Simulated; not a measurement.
## What a tighter setting buys: vacuum between outermost atoms (Å), a (101) slab of NiAl (cut from a parent of space group no. 221; 6 atoms in the cell)

```yaml
crystal:
  lattice:
    - [2.89000, 0.00000, 0.00000]
    - [0.00000, 4.08708, 0.00000]
    - [0.00000, 0.00000, 16.08710]
  atoms:
    - { symbol: Al, position: [0.50421, 0.43363, 0.37235] }
    - { symbol: Al, position: [0.47872, 0.93310, 0.50025] }
    - { symbol: Al, position: [0.50658, 0.43954, 0.62847] }
    - { symbol: Ni, position: [0.00666, 0.92429, 0.37331] }
    - { symbol: Ni, position: [0.99346, 0.43957, 0.49735] }
    - { symbol: Ni, position: [0.01038, 0.92077, 0.62828] }
```

Computed with PBE, PAW files (plane waves).

Base settings: basis.ecutwfc = 420 eV; kpoints.mp_grid.grid = 15 11 1; hamiltonian.xc = pbe; hamiltonian.pseudopotentials = {kind: paw} (the program's default PAW files); scf.occupations.method = fermi_dirac; scf.occupations.width = 0.1 eV.

Misses are taken against the tightest run, 28.0, which need not be fully converged itself. The energy is the free energy per atom.

The count of work is k-points × plane waves × bands × iterations; it is no time, and leaves out set-up, grids and terms that scale otherwise. Core times come from one kind of shared machine and are given to one figure; runs under 30 s give none.

The starting cell has typed, rounded lattice constants, without a prior relaxation at this level. The slab is cut from that crystal, and its faces are unrelaxed. Its atoms were displaced at random. Spin polarisation is off.

The runs (vacuum between outermost atoms (Å)): 3.0 | 4.0 | 5.0 | 6.0 | 8.0 | 10.0 | 12.0 | 15.0 | 18.0 | 22.0 | 28.0.

Task: Which is the coarsest setting among those run that, with all tighter ones, holds the energy within 10 meV/atom of the reference, and what does it save?

Result: 6.0, off by 2.5 meV/atom; it needs 0.32 of the reference's count of work.

Task: Which is the coarsest setting among those run that, with all tighter ones, holds the energy within 1 meV/atom of the reference, and what does it save?

Result: 8.0, off by 0.04 meV/atom; it needs 0.38 of the reference's count of work.

Task: What does the step from 3.0 to 12.0 buy?

Result: It takes the miss in the energy from 190 to 0.00 meV/atom, for 2.5 times the count of work.

```
vacuum between outermost atoms (Å)  energy less reference (meV/atom)  largest difference in the force on any atom (eV/Å)  count of work / reference  core time / reference (rough)
----------------------------------  --------------------------------  --------------------------------------------------  -------------------------  -----------------------------
3.0                                                          -192.23                                               0.661                       0.20                              –
4.0                                                           -61.77                                               0.347                       0.23                              –
5.0                                                           -12.47                                               0.057                       0.28                              –
6.0                                                            -2.54                                               0.011                       0.32                              –
8.0                                                            -0.04                                               0.001                       0.38                              –
10.0                                                            0.02                                               0.000                       0.44                              –
12.0                                                            0.00                                               0.000                       0.50                              –
15.0                                                            0.00                                               0.000                       0.59                              –
18.0                                                            0.00                                               0.000                       0.68                            0.5
22.0                                                            0.00                                               0.000                       0.81                            0.5
28.0                                                            0.00                                               0.000                        1.0                              1
```

Keys are those of the program.
